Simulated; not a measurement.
A structure of (MgO)12/(TiC)2 rock salt (001) superlattice on MgO off equilibrium:

```yaml
crystal:
  lattice:
    - [3.00776, 0.00000, 0.00000]
    - [0.00000, 3.00776, 0.00000]
    - [0.00000, 0.00000, 29.92839]
  atoms:
    - { symbol: Mg, position: [0.00000, 0.00000, 0.00000] }
    - { symbol: O, position: [0.50000, 0.50000, 0.00000] }
    - { symbol: Mg, position: [0.50000, 0.50000, 0.07106] }
    - { symbol: O, position: [0.00000, 0.00000, 0.07106] }
    - { symbol: Mg, position: [0.00000, 0.00000, 0.14213] }
    - { symbol: O, position: [0.50000, 0.50000, 0.14213] }
    - { symbol: Mg, position: [0.50000, 0.50000, 0.21319] }
    - { symbol: O, position: [0.00000, 0.00000, 0.21319] }
    - { symbol: Mg, position: [0.00000, 0.00000, 0.28425] }
    - { symbol: O, position: [0.50000, 0.50000, 0.28425] }
    - { symbol: Mg, position: [0.50000, 0.50000, 0.35532] }
    - { symbol: O, position: [0.00000, 0.00000, 0.35532] }
    - { symbol: Mg, position: [0.00000, 0.00000, 0.42638] }
    - { symbol: O, position: [0.50000, 0.50000, 0.42638] }
    - { symbol: Mg, position: [0.50000, 0.50000, 0.49744] }
    - { symbol: O, position: [0.00000, 0.00000, 0.49744] }
    - { symbol: Mg, position: [0.00000, 0.00000, 0.56850] }
    - { symbol: O, position: [0.50000, 0.50000, 0.56850] }
    - { symbol: Mg, position: [0.50000, 0.50000, 0.63957] }
    - { symbol: O, position: [0.00000, 0.00000, 0.63957] }
    - { symbol: Mg, position: [0.00000, 0.00000, 0.71063] }
    - { symbol: O, position: [0.50000, 0.50000, 0.71063] }
    - { symbol: Mg, position: [0.50000, 0.50000, 0.78169] }
    - { symbol: O, position: [0.00000, 0.00000, 0.78169] }
    - { symbol: Ti, position: [0.00000, 0.00000, 0.85404] }
    - { symbol: C, position: [0.50000, 0.50000, 0.85404] }
    - { symbol: Ti, position: [0.50000, 0.50000, 0.92766] }
    - { symbol: C, position: [0.00000, 0.00000, 0.92766] }
```

The numbers are results of PBE (plane waves to 420 eV, PAW), not measurements. Scalar-relativistic, without spin–orbit coupling; the runs are not spin-polarised. Its k-point mesh 12×12×2, Fermi–Dirac width 0.05 eV.

### Question
What forces act on the atoms (eV/Å, in the order given), and what is the pressure?

### Answer
```
atom     Fx     Fy      Fz
----  -----  -----  ------
Mg1   0.000  0.000   0.350
O2    0.000  0.000   0.556
Mg3   0.000  0.000   0.008
O4    0.000  0.000   0.015
Mg5   0.000  0.000   0.002
O6    0.000  0.000  -0.001
Mg7   0.000  0.000   0.000
O8    0.000  0.000   0.000
Mg9   0.000  0.000   0.000
O10   0.000  0.000   0.000
Mg11  0.000  0.000   0.000
O12   0.000  0.000   0.000
Mg13  0.000  0.000   0.000
O14   0.000  0.000   0.000
Mg15  0.000  0.000   0.000
O16   0.000  0.000   0.000
Mg17  0.000  0.000   0.000
O18   0.000  0.000   0.000
Mg19  0.000  0.000  -0.002
O20   0.000  0.000   0.001
Mg21  0.000  0.000  -0.008
O22   0.000  0.000  -0.015
Mg23  0.000  0.000  -0.350
O24   0.000  0.000  -0.556
Ti25  0.000  0.000   0.569
C26   0.000  0.000   0.591
Ti27  0.000  0.000  -0.569
C28   0.000  0.000  -0.591
```

Pressure: 1.57 GPa.
